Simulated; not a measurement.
A 193-atom cell of Mg on the Ga site + 1 H in wurtzite GaN, charge 0, off equilibrium (a step of a relaxation). These are PBE, PAW (plane waves to 420 eV) values and carry that method's errors. Γ-point k-points, no spin polarisation. The relaxation began from host sites, with small random moves. Other starts of this defect can end lower.

```
193
Lattice="12.874 0.000 0.000 0.000 11.149 0.000 0.000 0.000 15.729" Properties=species:S:1:pos:R:3 pbc="T T T"
Mg    -0.043     2.012     5.176
Ga    -0.013     3.766     2.612
Ga     1.560     0.921     2.623
Ga     1.600     4.698     5.228
N      0.012     1.895     1.963
N     -0.006     3.863     4.517
N      1.573     0.906     4.599
N      1.627     4.670     1.954
Ga     0.004     1.847    10.481
Ga    -0.021     3.705     7.816
Ga     1.643     0.918     7.859
Ga     1.602     4.636    10.478
N     -0.022     1.807     7.208
N     -0.003     3.709     9.814
N      1.610     0.924     9.847
N      1.619     4.628     7.192
Ga    -0.005     1.864    15.729
Ga    -0.002     3.720    13.098
Ga     1.606     0.925    13.101
Ga     1.611     4.651    15.715
N     -0.001     1.853    12.450
N     -0.004     3.720    15.067
N      1.605     0.934    15.081
N      1.609     4.639    12.446
Ga    -0.001     7.444     5.225
Ga    -0.001     9.288     2.607
Ga     1.619     6.509     2.619
Ga     1.611    10.192     5.242
N     -0.002     7.434     1.968
N      0.012     9.266     4.595
N      1.624     6.524     4.588
N      1.603    10.230     1.972
Ga    -0.001     7.424    10.485
Ga    -0.016     9.277     7.865
Ga     1.609     6.504     7.866
Ga     1.609    10.213    10.491
N      0.000     7.426     7.208
N     -0.006     9.283     9.842
N      1.603     6.495     9.837
N      1.625    10.212     7.223
Ga     0.003     7.435    15.719
Ga     0.000     9.281    13.102
Ga     1.613     6.497    13.100
Ga     1.607    10.220    15.730
N     -0.002     7.432    12.456
N     -0.004     9.290    15.080
N      1.608     6.508    15.067
N      1.607    10.219    12.458
Ga     3.234     1.883     5.244
Ga     3.209     3.714     2.627
Ga     4.819     0.931     2.622
Ga     4.844     4.645     5.250
N      3.208     1.852     1.984
N      3.219     3.690     4.593
N      4.821     0.934     4.606
N      4.822     4.642     1.976
Ga     3.220     1.855    10.489
Ga     3.208     3.732     7.863
Ga     4.816     0.930     7.866
Ga     4.828     4.635    10.486
N      3.220     1.831     7.237
N      3.215     3.719     9.832
N      4.827     0.925     9.842
N      4.828     4.644     7.222
Ga     3.208     1.858    15.736
Ga     3.215     3.711    13.107
Ga     4.826     0.922    13.109
Ga     4.820     4.649    15.728
N      3.218     1.853    12.465
N      3.218     3.711    15.078
N      4.823     0.933    15.088
N      4.826     4.644    12.459
Ga     3.239     7.434     5.248
Ga     3.216     9.291     2.617
Ga     4.828     6.500     2.621
Ga     4.823    10.228     5.251
N      3.223     7.446     1.970
N      3.241     9.279     4.589
N      4.832     6.504     4.592
N      4.834    10.224     1.974
Ga     3.222     7.429    10.485
Ga     3.226     9.284     7.866
Ga     4.830     6.494     7.869
Ga     4.821    10.220    10.485
N      3.223     7.430     7.218
N      3.222     9.286     9.839
N      4.830     6.500     9.838
N      4.834    10.216     7.222
Ga     3.221     7.437    15.722
Ga     3.221     9.290    13.107
Ga     4.825     6.500    13.102
Ga     4.826    10.224    15.733
N      3.222     7.426    12.457
N      3.217     9.291    15.085
N      4.824     6.500    15.082
N      4.827    10.222    12.463
Ga     6.435     1.855     5.247
Ga     6.430     3.717     2.613
Ga     8.040     0.932     2.618
Ga     8.054     4.639     5.231
N      6.434     1.859     1.976
N      6.442     3.717     4.594
N      8.049     0.933     4.598
N      8.042     4.645     1.967
Ga     6.437     1.850    10.490
Ga     6.443     3.712     7.866
Ga     8.047     0.920     7.869
Ga     8.049     4.641    10.483
N      6.432     1.855     7.221
N      6.434     3.715     9.838
N      8.040     0.927     9.844
N      8.047     4.641     7.216
Ga     6.434     1.858    15.733
Ga     6.437     3.713    13.106
Ga     8.048     0.926    13.113
Ga     8.043     4.650    15.729
N      6.436     1.856    12.464
N      6.438     3.715    15.084
N      8.046     0.930    15.093
N      8.042     4.639    12.459
Ga     6.437     7.441     5.242
Ga     6.432     9.290     2.624
Ga     8.041     6.502     2.617
Ga     8.037    10.223     5.241
N      6.433     7.433     1.972
N      6.437     9.290     4.593
N      8.044     6.500     4.593
N      8.043    10.220     1.977
Ga     6.437     7.428    10.488
Ga     6.440     9.283     7.872
Ga     8.039     6.499     7.866
Ga     8.046    10.215    10.491
N      6.439     7.427     7.218
N      6.439     9.286     9.843
N      8.047     6.497     9.842
N      8.045    10.218     7.223
Ga     6.432     7.434    15.732
Ga     6.437     9.287    13.113
Ga     8.043     6.498    13.104
Ga     8.047    10.221    15.733
N      6.435     7.431    12.463
N      6.433     9.288    15.080
N      8.047     6.501    15.085
N      8.044    10.219    12.466
Ga     9.647     1.858     5.241
Ga     9.659     3.731     2.615
Ga    11.261     0.929     2.647
Ga    11.243     4.710     5.256
N      9.661     1.857     1.993
N      9.637     3.733     4.601
N     11.299     0.933     4.588
N     11.260     4.658     1.956
Ga     9.651     1.854    10.485
Ga     9.648     3.710     7.862
Ga    11.278     0.900     7.890
Ga    11.265     4.633    10.478
N      9.652     1.828     7.241
N      9.654     3.714     9.841
N     11.259     0.916     9.849
N     11.281     4.645     7.188
Ga     9.660     1.856    15.733
Ga     9.652     3.711    13.113
Ga    11.267     0.928    13.102
Ga    11.267     4.649    15.707
N      9.654     1.854    12.465
N      9.656     3.711    15.080
N     11.265     0.926    15.081
N     11.265     4.645    12.454
Ga     9.643     7.440     5.244
Ga     9.653     9.292     2.615
Ga    11.264     6.504     2.608
Ga    11.235    10.229     5.222
N      9.652     7.436     1.969
N      9.647     9.301     4.593
N     11.254     6.529     4.592
N     11.268    10.217     1.970
Ga     9.656     7.427    10.480
Ga     9.650     9.288     7.866
Ga    11.265     6.510     7.862
Ga    11.265    10.213    10.487
N      9.653     7.436     7.214
N      9.650     9.287     9.843
N     11.261     6.498     9.835
N     11.262    10.213     7.238
Ga     9.651     7.439    15.726
Ga     9.654     9.287    13.104
Ga    11.258     6.499    13.103
Ga    11.268    10.226    15.721
N      9.655     7.428    12.460
N      9.655     9.287    15.085
N     11.260     6.504    15.073
N     11.263    10.215    12.463
H      0.111     0.498     5.739
```

**Question.** Which atoms (counted from 1) feel the largest forces, and how much energy is released by the end of this relaxation?

**Answer.** 
```
atom      Fx     Fy     Fz  size (eV/Å)
-----  -----  -----  -----  -----------
Mg1     0.18   2.42  -0.80         2.56
N151   -1.17  -0.66   0.14         1.35
Ga148   0.43  -0.52  -0.80         1.05
H193    0.72  -0.55   0.40         0.99
N13     0.50  -0.68   0.31         0.90
N6     -0.16   0.62   0.55         0.84
```
Relaxation lowers the energy by 2.95 eV.
